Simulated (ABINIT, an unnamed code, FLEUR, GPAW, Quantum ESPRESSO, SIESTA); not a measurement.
# KZnF3 (P1, 5 atoms in the cell) computed with different codes at matched settings

Self-consistent single point, at a second geometry (atoms moved at random). First geometry:

```
CELL_PARAMETERS angstrom
      3.99370     0.00000     0.00000
      0.00000     3.99370     0.00000
      0.00000     0.00000     3.99370
ATOMIC_POSITIONS crystal
  K  0.00000 0.00000 0.00000
  Zn 0.50000 0.50000 0.50000
  F  0.50000 0.00000 0.50000
  F  0.00000 0.50000 0.50000
  F  0.50000 0.50000 0.00000
```

Second geometry:
```xyz
5
Lattice="3.9937 0.0000 0.0000 0.0000 3.9937 0.0000 0.0000 0.0000 3.9937" Properties=species:S:1:pos:R:3 pbc="T T T"
K     -0.0179     0.0063    -0.0018
Zn     1.9739     1.9966     2.0088
F      2.0519     0.0247     1.9550
F      0.0494     1.9750     1.9921
F      1.9333     1.9880     0.0365
```

Shared settings, as the unnamed code writes them: kpoints.mp_grid.grid = 4 4 4; scf.occupations.method = fermi_dirac; scf.occupations.width = 0.0007 Ry. Potentials and cutoffs stand in the table.

| code | model | ΔF from the first geometry (meV/atom) | pressure (GPa) | largest force (eV/Å) | gap on the mesh (eV) | cutoff |
|---|---|---|---|---|---|---|
| GPAW | PBE, GPAW PAW datasets PBE (gpaw-data 1.0.1) | 11.1 | – | 0.976 | 3.898 | 900 eV |
| SIESTA | GGA PBE, numerical atomic orbitals TZP, PseudoDojo PBE standard norm-conserving potentials (rewritten from UPF to PSML) | 10.3 | 5.48 | 0.925 | 4.321 | grid 350 Ry |
| FLEUR | PBE, all-electron FLAPW (FLEUR), scalar-relativistic valence | 9.7 | – | – | 4.007 | Kmax 4.8 1/bohr |
| Quantum ESPRESSO | PBE, SSSP 1.1.2 efficiency (PBE) pseudopotentials | 11.0 | 9.05 | 0.965 | 3.944 | 50 Ry |
| ABINIT | PBE, PAW (JTH v2.0 PBE PAW) | 10.8 | 8.37 | 0.945 | 3.913 | 30 Ha |
| unnamed code | PBE, default PAW files | 10.8 | 8.50 | 0.941 | 3.949 | default |

Size of the force on each atom (eV/Å): Sizes of forces hide their directions.

| code | K1 | Zn2 | F3 | F4 | F5 |
|---|---|---|---|---|---|
| GPAW | 0.034 | 0.804 | 0.440 | 0.976 | 0.545 |
| SIESTA | 0.039 | 0.753 | 0.406 | 0.925 | 0.516 |
| Quantum ESPRESSO | 0.034 | 0.790 | 0.437 | 0.965 | 0.542 |
| ABINIT | 0.036 | 0.765 | 0.426 | 0.945 | 0.539 |
| unnamed code | 0.034 | 0.762 | 0.430 | 0.941 | 0.536 |

A dash marks a value that a program does not give, or that is left out as unsure.

Gaps are read on the mesh.

The spread over the programs that give each value: ΔF from the first geometry within 1.4 meV/atom; pressure within 3.57 GPa; largest force within 0.051 eV/Å; gap on the mesh within 0.423 eV.

SIESTA uses small atom-centred bases, whose incompleteness enters pressures, forces and empty levels differently from a plane-wave cutoff. FLEUR treats all electrons, but the usual bases taken here (sphere radii, linearisation, local orbitals, empty states) were not tested for convergence, so the values are no reference for the others. The unnamed code's pressure is given at a fixed set of plane waves, as the other plane-wave codes print theirs; with its correction for the finite basis it is 9.15 GPa (the shift of 0.65 GPa shows how far the cutoff is from converged). The pressure of GPAW is left out: its cutoff lies under the one at which its stress was checked. In the pressure, SIESTA (by 3.02) lies more than 1 GPa from the median of the plane-wave programs. In the gap, SIESTA (by 0.392) lies more than 0.12 eV from the median of the plane-wave programs.

The starting cell has typed, rounded lattice constants, without a prior relaxation at this level. Its lattice was rescaled by a random factor within 2.5 % of one. For this run, on top of that: atoms moved at random.

Left out of this page: CP2K (unsound by tests on forces, stress, charge or solver warnings).

Keys are those of the unnamed code.
